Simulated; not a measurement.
The parent structure is NiCl₂ (space group R-3m, No. 166; a = 3.449 Å, c = 17.185 Å (hexagonal axes); ferromagnetic; layered, stacked along the Cartesian z axis).

Computed with Kohn–Sham DFT with the r2SCAN+rVV10 functional, run with PAW and 500 eV plane waves, without spin-orbit coupling.

Base values:

| Property | Result |
|---|---|
| Width of the top valence band | 0.81 eV |
| Lattice parameter a | 3.449 Å |

The change: I takes the place of Cl on all its sites; the structure is relaxed again.

Estimate the effect on the width of the top valence band.

The width of the top valence band grows by 0.67 eV to 1.48 eV.

What does the calculation give for the lattice parameter a after the change?

The lattice parameter a rises by 0.479 Å (3.449 Å → 3.928 Å).

With I present, leaving out spin-orbit coupling can change the band edges. The levels and masses belong to the bands next to the band gap. Stability against distortions was not tested. No Hubbard U is applied and the magnetic state is the run's own (NiCl2 ferromagnetic); small cells can't hold the antiferromagnetic order that many such compounds have, so gaps and moments can be off.
